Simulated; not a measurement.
Hypothetical anti-CdI2 type Cs2O: response to strain

The parent structure is Cs2O in the anti-CdI2 type structure (space group P-3m1, No. 164; a = 4.1695 Å, c = 6.8201 Å; a hypothetical phase, not in the database extracts checked). Axes: x lies along a and z along c of the hexagonal cell.

Strains are applied to the cell and any free atomic positions relax; under biaxial strain the out-of-plane vector relaxes too.

Method: PBE-D3(BJ), no spin-orbit coupling.

```json
[
 {"biaxial strain, plane normal [001], relaxed out of plane (%)": "0", "band gap (eV)": "0.95"},
 {"biaxial strain, plane normal [001], relaxed out of plane (%)": "2.27", "band gap (eV)": "0.87"},
 {"biaxial strain, plane normal [001], relaxed out of plane (%)": "2.37", "band gap (eV)": "?"},
 {"biaxial strain, plane normal [001], relaxed out of plane (%)": "3.43", "band gap (eV)": "0.84"},
 {"biaxial strain, plane normal [001], relaxed out of plane (%)": "4.39", "band gap (eV)": "0.81"}
]
```

Q: Fit E_g = E₀ + Dε (ε in %) to the rows shown and predict the withheld row.

A: Least squares on the printed values gives E₀ = 0.95 eV, D = -31.8 meV per % of strain (largest residual 0.01 eV); this predicts 0.87 eV, and the run gives 0.87 eV, in agreement.

Whether these cells are dynamically stable was not tested.
